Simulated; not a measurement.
## Rh, response to strain

Consider Rh in the fcc (Cu type) structure (space group Fm-3m, No. 225; a = 3.755 Å; relaxed with 0.1 eV smearing). Axes: x, y, z lie along the cube axes.

Strains are applied to the cell and any free atomic positions relax; under biaxial strain the out-of-plane vector relaxes too.

Method: DFT with LDA, PAW potentials and a 420 eV plane-wave cutoff, spin-orbit coupling left out.

Candidates:
(a) biaxial strain −0.83 %, plane normal [111], relaxed out of plane
(b) biaxial strain +0.83 %, plane normal [111], relaxed out of plane
(c) biaxial strain −2.50 %, plane normal [111], relaxed out of plane

Notes on the quantities. in-plane stress: mean in-plane stress (compression positive).

### Question
Order them by in-plane stress, lowest first.

### Answer
(b) biaxial strain +0.83 %, plane normal [111], relaxed out of plane (-5.4 GPa), (a) biaxial strain −0.83 %, plane normal [111], relaxed out of plane (+6.0 GPa), (c) biaxial strain −2.50 %, plane normal [111], relaxed out of plane (+20.0 GPa)

Stability against distortions was not tested. The final runs are not spin-polarised.
